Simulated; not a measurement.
**A computed series for W: response to strain**

Base system: W in the bcc (W type) structure (space group Im-3m, No. 229).

```yaml
crystal:
  lattice:
    - [-1.59176, 1.59176, 1.59176]
    - [1.59176, -1.59176, 1.59176]
    - [1.59176, 1.59176, -1.59176]
  atoms:
    - { symbol: W, position: [0.00000, 0.00000, 0.00000] }
```

Cartesian axes are those of the cell as printed.

Strains are applied to the cell and any free atomic positions relax; under biaxial strain the out-of-plane vector relaxes too; under stress the whole cell relaxes.

Levels (PAW): PBE (420 eV, no spin-orbit coupling); r2SCAN (500 eV, scalar-relativistic without spin-orbit coupling); PBE+SOC (420 eV, noncollinear with spin-orbit coupling).

Pressures by level, all at the geometries relaxed with PBE:

| case | PBE | r2SCAN | PBE+SOC |
|---|---|---|---|
| base | 0.0 GPa | -4.4 GPa | 0.3 GPa |
| biaxial strain −2.27 %, plane normal [001], relaxed out of plane | 9.3 GPa | 4.8 GPa | 9.6 GPa |
| biaxial strain +1.11 %, plane normal [110], relaxed out of plane | -3.8 GPa | -8.2 GPa | -3.5 GPa |
| isotropic strain −1.28 % | 12.8 GPa | 8.2 GPa | 13.0 GPa |
| uniaxial stress, 5 GPa compression along z | 1.7 GPa | -2.8 GPa | 2.0 GPa |
| tensor shear ε_xz = +0.86 % | 0.1 GPa | -4.3 GPa | 0.4 GPa |

Single points use the geometry relaxed with PBE. Their cutoffs differ, which shifts pressures a little. Differences between runs with and without spin-orbit coupling are approximate. Without a gap, meshes like the base's 20×20×20 leave anisotropic stresses uncertain by several tenths of a GPa, and small strain energies with them. Beyond what the load breaks, stability against distortions was not tested. The runs without spin-orbit coupling are not spin-polarised.
